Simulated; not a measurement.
OH on the 1x1 (0001) surface of hcp Co, ferromagnetic, one in a 1x1 cell, energies for each (5.4 Å²). Energies are against H2O(g) − ½ H2(g), without zero-point or thermal terms; each row is named by its start.

Level of theory: PBE (plane waves to 420 eV, PAW).

Model: slab of 4 Co layers (one atom each), 6.0 Å thick at the start under the adsorbate (thin: gaps and levels are the slab's own), 14x14x1 mesh, Fermi-Dirac 0.1 eV, dipole correction, 2 atoms held, the rest relaxed; each run with such symmetry as its start has; spin-polarised, no spin-orbit, no U, no dispersion correction.

A negative adsorption energy means that the adsorbate is more stable on the surface than in its reference. Starts that drift may end in the same place. Heights count from the host atoms within 0.3 Å of the top one.

| starting site | E_ads (eV) | height (Å) | nearest host atom (Å) | bonded to | Δ work function (eV) | lateral drift (Å) | moment (μB) |
|---|---|---|---|---|---|---|---|
| top Co | 0.80 | 1.79 | Co 1.79 | Co | 0.53 | 0.0 | 6.2 |
| hollow Co-Co-Co | 0.63 | 1.53 | Co 1.98 | 2 Co | -0.24 | 0.6 | 7.0 |
| hollow Co-Co-Co over Co at depth 2.0 Å | 0.62 | 1.50 | Co 2.00 | 2 Co | -0.51 | 0.2 | 7.3 |
| bridge Co-Co (span 2.5 Å) | 0.63 | 1.53 | Co 1.98 | 2 Co | -0.21 | 0.1 | 7.0 |
